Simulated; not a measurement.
Starting geometry of a relaxation of a model of amorphous In$_{9}$Ga$_{9}$Zn$_{9}$O$_{39}$W, as a machine-learned potential (CHGNet) left it. It is a model cell: composition and starting density were chosen by hand, and all elements were melted together.

```xyz
67
Lattice="9.4755 0.0000 0.0000 0.0000 9.4755 0.0000 0.0000 0.0000 9.4755" Properties=species:S:1:pos:R:3 pbc="T T T"
In     6.0037     7.9937     0.7497
In     2.5378     7.7667     8.5934
In     6.8109     4.6764     1.2527
In     6.3139     6.2363     6.4902
In     2.6884     5.1650     5.7639
In     9.1922     0.1631     8.0981
In     1.0905     4.2620     0.0687
In     9.2212     0.6139     4.0178
In     3.3015     9.1049     2.9648
Ga     5.9914     8.8624     4.6583
Ga     8.4093     6.5021     8.6127
Ga     4.5419     2.0481     5.5452
Ga     9.1447     4.3896     6.0744
Ga     0.3665     7.3073     5.6101
Ga     5.6967     1.5586     2.5927
Ga     5.8783     0.1167     7.7496
Ga     4.1453     4.4636     8.5662
Ga     7.6518     6.6669     3.4022
Zn     7.2122     3.0974     4.4967
Zn     0.2273     7.7924     1.6514
Zn     3.4630     1.2268     9.4027
Zn     0.2241     4.3860     3.1690
Zn     8.6922     1.7978     1.0833
Zn     1.8391     2.4402     7.2692
Zn     2.3491     9.3825     5.9007
Zn     2.3682     2.4660     2.8190
Zn     7.0915     2.9993     7.9691
O      4.4410     8.9730     8.8657
O      4.2243     0.1930     5.0459
O      2.9020     5.6960     9.4007
O      8.8881     2.1845     8.5314
O      5.5559     1.8170     7.1056
O      3.8263     1.4876     1.8666
O      4.9537     6.1420     1.5784
O      0.1960     9.2085     6.0465
O      6.1665     6.9513     4.4334
O      3.1649     6.9929     3.6639
O      0.3133     7.7470     8.9701
O      7.6917     7.0020     1.5743
O      0.8196     5.4462     4.8524
O      2.0331     0.5251     7.9422
O      2.9737     2.9966     5.7507
O      1.1124     5.8927     1.8590
O      8.5508     4.8415     9.4011
O      6.3201     8.4197     6.4490
O      6.5518     6.6637     8.5843
O      2.6468     7.9701     1.2897
O      7.2623     4.1718     6.3200
O      0.7673     3.0512     1.7991
O      7.7203     4.8060     3.2103
O      2.1654     7.3228     6.4809
O      7.1396     0.8206     4.2219
O      9.1708     2.9223     4.7439
O      1.8934     0.8221     4.0150
O      5.4838     9.0785     2.5970
O      7.2066     9.4557     9.0492
O      3.1062     4.3618     2.7797
O      1.0811     4.2908     7.3124
O      5.3398     2.7589     4.0433
O      5.7468     3.8696     9.1282
O      2.9074     3.0569     8.9113
O      9.0869     7.7364     3.9253
O      6.9664     2.4989     1.6803
O      9.4104     0.2255     1.9155
O      4.3865     5.3381     6.9232
O      8.6160     6.3862     6.7055
W      3.0892     6.0482     2.0692
```

All values below come from PBE, scalar-relativistic without spin-orbit coupling (plane waves to 420 eV, PAW). Sampling: the zone centre alone; Fermi-Dirac width 0.02 eV; no spin polarisation. The cell may change its volume and shape.

Neighbours within In-In 3.12 Å, In-Ga 2.90 Å, In-Zn 2.90 Å, In-O 2.56 Å, In-W 3.08 Å, Ga-Ga 2.68 Å, Ga-Zn 2.68 Å, Ga-O 2.36 Å, Ga-W 2.86 Å, Zn-Zn 2.68 Å, Zn-O 2.60 Å, Zn-W 2.86 Å, O-O 1.58 Å, O-W 2.51 Å, W-W 3.04 Å count as bonded. Two cations that share two anions don't count as bonded, nor two that share one unless they lie closer than In-In 3.04 Å, In-Ga 2.82 Å, In-Zn 2.82 Å, In-W 3.00 Å, Ga-Ga 2.61 Å, Ga-Zn 2.61 Å, Ga-W 2.78 Å, Zn-Zn 2.61 Å, Zn-W 2.78 Å, W-W 2.95 Å.

Problem. What does the relaxation do?

Solution. The energy falls by 6 meV/atom in 13 steps, and the largest force component goes from 1.32 to 0.027 eV/Å. The run converged. The volume changes by +0.9 %, to 858.4 Å³ (the energy change holds a step of up to some meV/atom where a fresh plane-wave basis is taken at the new cell). Stress components of up to 0.1 GPa stay. Mean coordination at one set of cut-offs (metal atoms count anions alone where O, N, F or Cl are present): In 5.78 to 5.67, Ga 4.44 to 4.44, Zn 4.56 to 4.44, O 3.56 to 3.51, W 6.00 to 6.00.

Problem. Which 6 atoms move most, and how (Å, apart from the cell's own change and a common shift)?

Solution. 
```csv
atom,dx,dy,dz
Zn21,0.40,0.23,0.12
O45,-0.24,-0.09,-0.02
Zn24,0.22,-0.01,0.07
O41,-0.12,-0.02,-0.19
Ga15,0.16,-0.04,0.12
O33,0.14,0.11,0.10
```
